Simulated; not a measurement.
```xyz
24
Lattice="3.0181 0.0000 0.0000 0.0000 3.0181 0.0000 0.0000 0.0000 25.1803" Properties=species:S:1:pos:R:3 pbc="T T T"
Ga     0.0000     0.0000     0.0694
N      1.5090     1.5090     0.0309
Ga     1.5090     1.5090     2.1892
N      0.0000     0.0000     2.1878
Ga     0.0000     0.0000     4.3297
N      1.5090     1.5090     4.3234
Ga     1.5090     1.5090     6.4629
N      0.0000     0.0000     6.4691
Ga     0.0000     0.0000     8.6034
N      1.5090     1.5090     8.6048
Ga     1.5090     1.5090    10.7232
N      0.0000     0.0000    10.7617
V      0.0000     0.0000    13.0007
N      1.5090     1.5090    12.8350
V      1.5090     1.5090    14.8789
N      0.0000     0.0000    14.9692
V      0.0000     0.0000    17.0079
N      1.5090     1.5090    16.9523
V      1.5090     1.5090    18.9649
N      0.0000     0.0000    19.0205
V      0.0000     0.0000    21.0940
N      1.5090     1.5090    21.0037
V      1.5090     1.5090    22.9722
N      0.0000     0.0000    23.1378
```

The numbers are results of PBE (plane waves to 420 eV, PAW), not measurements. Spin–orbit coupling is left out; the runs are not spin-polarised. Its k-point mesh 12×12×2, Fermi–Dirac width 0.05 eV.

This cell holds two materials in layers. Name them, and give its band alignment.

A (001) superlattice of 6 layers of GaN and 6 of VN (both in the rock salt type), in-plane lattice that of GaN; the cell holds Ga6N12V6 (GaN held in this type, which need not be the stable form). VN is a metal, and barriers are from its Fermi level to the edges of the other layer.
| Quantity | Value |
|---|---|
| strain of bulk VN held on this lattice, in plane and along the normal | +3.68 %, then -1.94 % |
| hole barrier (PBE) | 1.07 eV |
| electron barrier (PBE) | -0.66 eV |

The negative electron barrier means that the Fermi level lies above GaN's conduction edge in PBE. Electrons can then spill into the GaN layer, so these values aren't those of an ordinary Schottky contact. PBE's gaps are too small, which favours such a line-up.
